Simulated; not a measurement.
**GaSb/InP zinc blende (001) superlattice Ga7In5P6Sb6 on GaSb, with like interfaces**

A (001) superlattice of 6 double layers of GaSb and 6 of InP (both in the zinc blende type), in-plane lattice that of GaSb; the first cation plane of InP is replaced by that of GaSb, so both interfaces are alike; the cell holds Ga7Sb6P6In5.

All values below come from PBE (plane waves to 420 eV, PAW). Scalar-relativistic, without spin–orbit coupling; with elements this heavy it can move edges by tenths of an eV. Its k-point mesh 7×7×1, Fermi–Dirac width 0.01 eV.

| Property | Value |
|---|---|
| period | 35.23 Å |
| in-plane lattice vector | 4.400 Å |
| strain of bulk InP held on this lattice, in plane and along the normal | +4.41 %, then -4.80 % |
| PBE gap of the superlattice over the mesh and listed points off it | under 0.05 eV, a closing that PBE's small gaps can cause |

```xyz
24
Lattice="4.3996 0.0000 0.0000 0.0000 4.3996 0.0000 0.0000 0.0000 35.2339" Properties=species:S:1:pos:R:3 pbc="T T T"
Ga     0.0000     0.0000    -0.1835
Sb     2.1998     0.0000     1.3589
Ga     2.1998     2.1998     2.8968
Sb     0.0000     2.1998     4.4513
Ga     0.0000     0.0000     5.9999
Sb     2.1998     0.0000     7.5530
Ga     2.1998     2.1998     9.1050
Sb     0.0000     2.1998    10.6571
Ga     0.0000     0.0000    12.2102
Sb     2.1998     0.0000    13.7588
Ga     2.1998     2.1998    15.3133
Sb     0.0000     2.1998    16.8512
Ga     0.0000     0.0000    18.3935
P      2.1998     0.0000    19.6182
In     2.1998     2.1998    21.0517
P      0.0000     2.1998    22.4668
In     0.0000     0.0000    23.8865
P      2.1998     0.0000    25.3032
In     2.1998     2.1998    26.7220
P      0.0000     2.1998    28.1408
In     0.0000     0.0000    29.5575
P      2.1998     0.0000    30.9772
In     2.1998     2.1998    32.3923
P      0.0000     2.1998    33.8258
```
